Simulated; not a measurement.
Cell of GaN-ML on MoS2 (MoS2 trigonal-prismatic (1H); facing Ga atop S, held by symmetry; GaN-ML a predicted or substrate-bound sheet, here free; layers strained to one cell), with its geometry taken from a PBE+D3(BJ) run:

```xyz
5
Lattice="3.1540 0.0000 0.0000 -1.5770 2.7314 0.0000 0.0000 0.0000 24.4700" Properties=species:S:1:pos:R:3 pbc="T T T"
S      1.5770     0.9105     9.1032
Mo     0.0000     1.8210    10.6701
S      1.5770     0.9105    12.2355
Ga     1.5770     0.9105    15.2847
N      0.0000     1.8210    15.3265
```

The numbers are results of PBE+D3(BJ) with spin-orbit coupling (plane waves to 420 eV, PAW), not measurements. The runs are not spin-polarised. Its k-point mesh 12×12×1, Fermi–Dirac width 0.01 eV. A dipole correction is on.

Question: Give the plane-averaged electrostatic potential energy of an electron along the normal (the smooth PAW potential), about its mean over the cell, from 5 Å under the lowest atom to 5 Å over the highest.

Answer: 
```
z (Å) | V (eV)
    4.214 | ############################## 3.80
    4.486 | ############################## 3.80
    4.758 | ############################## 3.80
    5.030 | ############################## 3.79
    5.302 | ############################## 3.79
    5.574 | ############################## 3.79
    5.846 | ############################## 3.79
    6.118 | ############################## 3.79
    6.389 | ############################## 3.78
    6.661 | ############################## 3.77
    6.933 | ############################## 3.74
    7.205 | ############################## 3.66
    7.477 | ############################# 3.49
    7.749 | ############################# 3.07
    8.021 | ############################ 2.08
    8.293 | ######################### -0.33
    8.565 | ################### -5.08
    8.836 | ############### -8.72
    9.108 | ############# -9.95
    9.380 | ############# -9.94
    9.652 | ############### -8.66
    9.924 | ############## -9.27
   10.196 | ######## -14.49
   10.468 | # -19.51
   10.740 |  -20.68
   11.011 | #### -17.29
   11.283 | ########### -11.53
   11.555 | ############### -8.40
   11.827 | ############## -9.49
   12.099 | ############# -10.12
   12.371 | ############## -9.56
   12.643 | ################ -7.26
   12.915 | ###################### -2.52
   13.187 | ########################## 1.11
   13.459 | ############################ 2.50
   13.730 | ############################# 2.83
   14.002 | ############################ 2.41
   14.274 | ########################## 1.03
   14.546 | ###################### -2.30
   14.818 | ################ -7.72
   15.090 | ######### -13.22
   15.362 | ####### -14.96
   15.634 | ########### -11.49
   15.905 | ################### -5.14
   16.177 | ######################### -0.09
   16.449 | ############################ 2.22
   16.721 | ############################# 3.20
   16.993 | ############################## 3.64
   17.265 | ############################## 3.84
   17.537 | ############################## 3.93
   17.809 | ############################## 3.97
   18.081 | ############################## 3.99
   18.352 | ############################## 4.00
   18.624 | ############################## 4.00
   18.896 | ############################## 4.01
   19.168 | ############################## 4.01
   19.440 | ############################## 4.01
   19.712 | ############################## 4.01
   19.984 | ############################## 4.01
   20.256 | ############################## 4.01
```
